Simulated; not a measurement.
# Step by step: energy change on adding O to slab B from O2 (gas)

Consider the energy change on adding O to slab B from O2 (gas). Reaction: cell B + 1/2 O2 (gas) → cell A. The sign is products less reactants.

A: a slab of ZrC (rock salt, Fm-3m) cut along (100), 9 atoms, oblique cell of 3.33 × 4.71 Å (11.1 Å²), symmetry Pm within 0.02 Å, 8.2 Å thick under 17 Å of vacuum, in-plane vectors held at the crystal's; planes from bottom to top: ZrC × 4 | O, its two faces unlike (dipole correction applied); added, foreign or displaced atoms, above the top plane: O bound to 1 C at 1.41 Å; against B it holds O more, on a cell with two atoms a plane. Spin state of A with PBE: no moments.

B: a slab of ZrC (rock salt, Fm-3m) cut along (100), 8 atoms, oblique cell of 3.33 × 4.71 Å (11.1 Å²), symmetry P4/nmm within 0.02 Å, 7.0 Å thick under 16 Å of vacuum, in-plane vectors held at the crystal's; planes from bottom to top: ZrC × 4; all atoms within 0.5 Å of the crystal's sites, in a cell too small to show a reconstruction; spin state with PBE: run without spin.

Method: PAW, neutral cells at 0 K with nuclei at rest, on structures from PBE. The program runs with its PAW set soft_1. Other levels take these structures. The lattices are those relaxed with PBE, so at other levels the solids can be strained, which adds to the spread. A dispersion term (D3(BJ), or D4 for r2SCAN) was computed beside these levels and is taken off wherever the name lacks it. Space groups of crystals are read within 0.01 Å.

Total energies of the cells in eV, at zero smearing width. They compare only within one column; the weights balance every element.

```csv
cell,atoms,weight,PBE,r2SCAN+D4
A: ZrC(100) slab with O,9,+1,-18311.60358,-18362.02031
B: ZrC(100) slab,8,−1,-17743.84275,-17793.05270
O2 (gas),2,−1/2,-1129.95062,-1131.97467
```

PBE: (-18311.60358) − (-17743.84275) − 1/2 × (-1129.95062) = -2.786 eV.

r2SCAN+D4: (-18362.02031) − (-17793.05270) − 1/2 × (-1131.97467) = -2.980 eV.

What follows from the PBE value: Per mole of the reaction as written, -2.786 eV × 96.485 = -268.8 kJ.
